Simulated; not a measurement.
## A computed series for Ag3SI: pressure series

Consider Ag3SI in the anti-perovskite structure (space group Pm-3m, No. 221; a = 4.869 Å).

Cell and atoms are relaxed at each pressure.

All numbers come from Kohn–Sham DFT with the PBEsol functional, run with PAW and 420 eV plane waves, no spin-orbit coupling.

```tsv
P (GPa)	V (Å³/atom)
-1.99	23.964
-1.00	23.496
0.30	22.966
0.70	22.817
1.50	22.535
3.01	22.059
5.00	21.510
7.49	20.923
9.98	20.416
```

Fit a third-order Birch–Murnaghan equation of state.

Least squares on P(V) = (3B₀/2)[(V₀/V)^(7/3) − (V₀/V)^(5/3)]·[1 + (3/4)(B₀′ − 4)((V₀/V)^(2/3) − 1)] gives V₀ = 23.08 Å³/atom, B₀ = 59 GPa and B₀′ = 5.3.

Load acts through the strain it causes; cell and atoms are relaxed under it. Stability against distortions was not tested. No other phases were tried under pressure.
